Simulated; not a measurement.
Starting geometry of a relaxation of a model of partly ordered In8Ga8Zn8O32 on rock-salt TiN (001), as a machine-learned potential (CHGNet) left it. It is a model cell: composition and starting density were chosen by hand.

```
GaInTi4ZnN4O4
1.0
    8.49380     0.00000     0.00000
    0.00000     8.49380     0.00000
    0.00000     0.00000    18.79139
N Ti In Ga Zn O
32 32 8 8 8 32
Direct
  0.23553   0.01696   0.01743
  0.98581   0.26929   0.01972
  0.23587   0.51611   0.01778
  0.98690   0.76699   0.01835
  0.73611   0.02105   0.01833
  0.48723   0.26989   0.02000
  0.73441   0.51711   0.01698
  0.48448   0.76378   0.01755
  0.23531   0.26566   0.12727
  0.98530   0.01657   0.12791
  0.23444   0.76608   0.12574
  0.98471   0.51696   0.12713
  0.73539   0.26727   0.12689
  0.48517   0.01547   0.12824
  0.73507   0.76696   0.12664
  0.48453   0.51549   0.12490
  0.23345   0.01458   0.24035
  0.98379   0.26490   0.24068
  0.23341   0.51450   0.24011
  0.98288   0.76555   0.24069
  0.73356   0.01539   0.23978
  0.48387   0.26368   0.24082
  0.73370   0.51565   0.23999
  0.48266   0.76323   0.23843
  0.23240   0.26347   0.34695
  0.98269   0.01434   0.35200
  0.22876   0.76287   0.34658
  0.98294   0.51468   0.35029
  0.73278   0.26617   0.34786
  0.48218   0.01115   0.34986
  0.73214   0.76339   0.34675
  0.48365   0.50932   0.34736
  0.98914   0.02359   0.01186
  0.23606   0.26986   0.01428
  0.98592   0.51483   0.01221
  0.23262   0.76477   0.01280
  0.48816   0.02303   0.01755
  0.73555   0.27460   0.01131
  0.48210   0.50787   0.00455
  0.73997   0.76309   0.01482
  0.98464   0.26636   0.12816
  0.23423   0.01568   0.12724
  0.98534   0.76695   0.12709
  0.23540   0.51622   0.12702
  0.48587   0.26732   0.12833
  0.73681   0.01780   0.12711
  0.48441   0.76362   0.12544
  0.73363   0.51598   0.12669
  0.98382   0.01438   0.24198
  0.23487   0.26423   0.23966
  0.98431   0.51618   0.23982
  0.23278   0.76523   0.23908
  0.48322   0.01395   0.24046
  0.73341   0.26490   0.24009
  0.48282   0.51335   0.23905
  0.73336   0.76629   0.23894
  0.98503   0.26802   0.35189
  0.23297   0.01535   0.35632
  0.98489   0.75991   0.35557
  0.22965   0.51270   0.35493
  0.48421   0.26226   0.35746
  0.73048   0.01535   0.35606
  0.48026   0.75660   0.35202
  0.73414   0.51782   0.35162
  0.94151   0.09252   0.73798
  0.79326   0.73607   0.54146
  0.18227   0.36289   0.69919
  0.22643   0.77801   0.75278
  0.15140   0.03315   0.62442
  0.87507   0.46839   0.67436
  0.16507   0.67400   0.53464
  0.24832   0.24929   0.51905
  0.73742   0.02537   0.89450
  0.48232   0.51201   0.48361
  0.26282   0.02756   0.88906
  0.69831   0.05342   0.59790
  0.84514   0.37384   0.51149
  0.74519   0.76292   0.75523
  0.50656   0.09702   0.75808
  0.49715   0.52082   0.79760
  0.48489   0.95842   0.47509
  0.16725   0.41764   0.86206
  0.83455   0.40485   0.85061
  0.98341   0.76696   0.88549
  0.96156   0.01463   0.47204
  0.53303   0.33803   0.64427
  0.49336   0.76577   0.90343
  0.49022   0.72157   0.63795
  0.98659   0.25190   0.46254
  0.71890   0.56613   0.80083
  0.69536   0.98736   0.78949
  0.51450   0.31990   0.75701
  0.46482   0.72647   0.45160
  0.24554   0.23804   0.91175
  0.23436   0.80527   0.90260
  0.49095   0.72797   0.74568
  0.99271   0.53502   0.90833
  0.73206   0.26940   0.58075
  0.31066   0.01333   0.78765
  0.73703   0.79861   0.91120
  0.53158   0.10224   0.65989
  0.49431   0.00582   0.91129
  0.97292   0.00932   0.90918
  0.26142   0.53493   0.78297
  0.24430   0.49600   0.46365
  0.98489   0.77429   0.46400
  0.95533   0.53475   0.56385
  0.71664   0.01755   0.45449
  0.47505   0.28801   0.46062
  0.76239   0.69561   0.65853
  0.71567   0.52388   0.46656
  0.58301   0.87351   0.56702
  0.46936   0.53321   0.90034
  0.00993   0.29864   0.79754
  0.73192   0.24548   0.90861
  0.23912   0.78486   0.63738
  0.90063   0.96360   0.58062
  0.97076   0.80241   0.77785
  0.25598   0.02184   0.46074
  0.47392   0.51848   0.58531
```

All values below come from PBE, scalar-relativistic without spin-orbit coupling (plane waves to 420 eV, PAW). Sampling: a 2×2×1 Γ-centred mesh; Fermi-Dirac width 0.1 eV; no spin polarisation. The cell may change along c alone.

Neighbours within N-N 1.70 Å, N-Ti 2.50 Å, N-In 2.56 Å, N-Ga 2.32 Å, N-Zn 2.32 Å, N-O 1.64 Å, Ti-Ti 3.12 Å, Ti-In 3.12 Å, Ti-Ga 2.90 Å, Ti-Zn 2.90 Å, Ti-O 2.49 Å, In-In 3.12 Å, In-Ga 2.90 Å, In-Zn 2.90 Å, In-O 2.66 Å, Ga-Ga 2.68 Å, Ga-Zn 2.68 Å, Ga-O 2.32 Å, Zn-Zn 2.68 Å, Zn-O 2.42 Å, O-O 1.58 Å count as bonded. Two cations that share two anions don't count as bonded, nor two that share one unless they lie closer than Ti-Ti 3.04 Å, Ti-In 3.04 Å, Ti-Ga 2.82 Å, Ti-Zn 2.82 Å, In-In 3.04 Å, In-Ga 2.82 Å, In-Zn 2.82 Å, Ga-Ga 2.61 Å, Ga-Zn 2.61 Å, Zn-Zn 2.61 Å.

**Question.** What does the relaxation do?

**Answer.** The energy falls by 21 meV/atom in 41 steps, and the largest force component goes from 0.91 to 0.025 eV/Å. Self-consistency was reached. The volume changes by +3.5 %, to 1402.8 Å³ (the energy change holds a step of up to some meV/atom where a fresh plane-wave basis is taken at the new cell). Stress components of up to 4.0 GPa stay. Mean coordination at one set of cut-offs (metal atoms count anions alone where O, N, F or Cl are present; crystal and film together): N 5.56 to 5.53, Ti 6.00 to 5.97, In 3.50 to 3.62, Ga 4.50 to 4.50, Zn 4.50 to 4.38, O 3.56 to 3.56.

**Question.** Which 12 atoms move most, and how (Å, apart from the cell's own change and a common shift)?

**Answer.** 
```csv
atom,dx,dy,dz
Zn81,-0.93,-0.62,0.55
O96,0.10,0.12,1.08
In66,-0.39,0.16,-0.86
O110,-0.49,0.41,0.45
O116,0.35,0.09,0.62
In70,0.02,0.71,-0.04
O107,-0.38,0.29,-0.20
In68,0.22,0.02,0.45
Ga78,-0.15,0.05,0.44
In65,0.21,-0.24,0.30
O106,-0.08,0.01,-0.34
In69,-0.10,-0.32,0.01
```
